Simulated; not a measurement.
# CaO (rock salt type) under epitaxial strain on (001)

In-plane vectors held, the normal and the atoms relaxed at PBE; strains carry about 0.1 % of mesh error. Materials are held in the type named, stable or not.

Levels used, each named beside its values: PBE (plane waves to 420 eV, PAW); r2SCAN (plane waves to 500 eV, PAW); PBE with spin-orbit coupling (plane waves to 420 eV, PAW); HSE06 (plane waves to 420 eV, PAW); HSE06 with spin-orbit coupling (plane waves to 420 eV, PAW). Geometries and values that name no level are of the first. Values not marked SOC have no spin–orbit coupling; PBE gaps are too small against experiment. HSE06 ran on meshes of its own (6×6×4, 5×5×4); its edges and gaps are taken over the mesh and over extra points off it, mostly where PBE has its edges.

```json
[
 {"in-plane lattice of": "CdO -2 %", "strain a1 (%)": "-3.29", "strain a2 (%)": "-3.29", "strain along the normal (%)": "+2.04", "PBE gap (eV)": "3.56", "HSE06 gap (eV)": "5.24", "HSE06+SOC gap (eV)": "5.22"},
 {"in-plane lattice of": "CaO -3 %", "strain a1 (%)": "-3.00", "strain a2 (%)": "-3.00", "strain along the normal (%)": "+1.85", "PBE gap (eV)": "3.57", "HSE06 gap (eV)": "5.24", "HSE06+SOC gap (eV)": "5.23"},
 {"in-plane lattice of": "NaF", "strain a1 (%)": "-2.71", "strain a2 (%)": "-2.71", "strain along the normal (%)": "+1.65", "PBE gap (eV)": "3.58", "HSE06 gap (eV)": "5.25", "HSE06+SOC gap (eV)": "–"},
 {"in-plane lattice of": "ZrC", "strain a1 (%)": "-2.53", "strain a2 (%)": "-2.53", "strain along the normal (%)": "+1.53", "PBE gap (eV)": "3.58", "HSE06 gap (eV)": "5.25", "HSE06+SOC gap (eV)": "–"},
 {"in-plane lattice of": "LuN", "strain a1 (%)": "-1.44", "strain a2 (%)": "-1.44", "strain along the normal (%)": "+0.84", "PBE gap (eV)": "3.61", "HSE06 gap (eV)": "5.28", "HSE06+SOC gap (eV)": "–"},
 {"in-plane lattice of": "CdO", "strain a1 (%)": "-1.32", "strain a2 (%)": "-1.32", "strain along the normal (%)": "+0.77", "PBE gap (eV)": "3.62", "HSE06 gap (eV)": "5.28", "HSE06+SOC gap (eV)": "5.27"},
 {"in-plane lattice of": "CaO -1 %", "strain a1 (%)": "-1.00", "strain a2 (%)": "-1.00", "strain along the normal (%)": "+0.58", "PBE gap (eV)": "3.63", "HSE06 gap (eV)": "5.29", "HSE06+SOC gap (eV)": "5.27"},
 {"in-plane lattice of": "CdO +1 %", "strain a1 (%)": "-0.33", "strain a2 (%)": "-0.33", "strain along the normal (%)": "+0.18", "PBE gap (eV)": "3.65", "HSE06 gap (eV)": "5.31", "HSE06+SOC gap (eV)": "5.29"},
 {"in-plane lattice of": "CdO +2 %", "strain a1 (%)": "+0.65", "strain a2 (%)": "+0.65", "strain along the normal (%)": "-0.39", "PBE gap (eV)": "3.62", "HSE06 gap (eV)": "5.28", "HSE06+SOC gap (eV)": "5.27"},
 {"in-plane lattice of": "YN", "strain a1 (%)": "+1.55", "strain a2 (%)": "+1.55", "strain along the normal (%)": "-0.88", "PBE gap (eV)": "3.58", "HSE06 gap (eV)": "5.23", "HSE06+SOC gap (eV)": "–"},
 {"in-plane lattice of": "CaO +3 %", "strain a1 (%)": "+3.00", "strain a2 (%)": "+3.00", "strain along the normal (%)": "-1.60", "PBE gap (eV)": "3.51", "HSE06 gap (eV)": "5.17", "HSE06+SOC gap (eV)": "5.16"}
]
```
